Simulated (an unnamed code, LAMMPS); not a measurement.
Ge lens of 45 atoms, radius 0.80 nm, coherent in Si, 6x6x6 cubic cells at the host's lattice parameter

Cell 32.82 × 32.82 × 32.82 Å, Si1683Ge45, 1728 atoms. Prepared with Tersoff's 1989 multicomponent potential (SiCGe.tersoff) (LAMMPS): minimisation. 

That structure was relaxed on with PBE, support functions at accuracy medium on the grid of 370 eV (unnamed code). Basis: localised support functions (accuracy medium) on a full density matrix. k-points: zone centre alone; occupations: Fermi-Dirac, 0.010 eV; spin polarisation not allowed. Scalar-relativistic, no spin-orbit coupling.

### Question
What does DFT change in the classical structure?

### Answer
Very little: over 3 steps in the fixed cell, atoms move by 0.006 Å root mean square, 0.03 Å at most.
```json
[
 {"quantity": "4-fold atoms (%)", "classical minimum": "100.0", "after DFT steps": "100.0"},
 {"quantity": "spread of bond angles (°)", "classical minimum": "0.4", "after DFT steps": "0.5"}
]
```
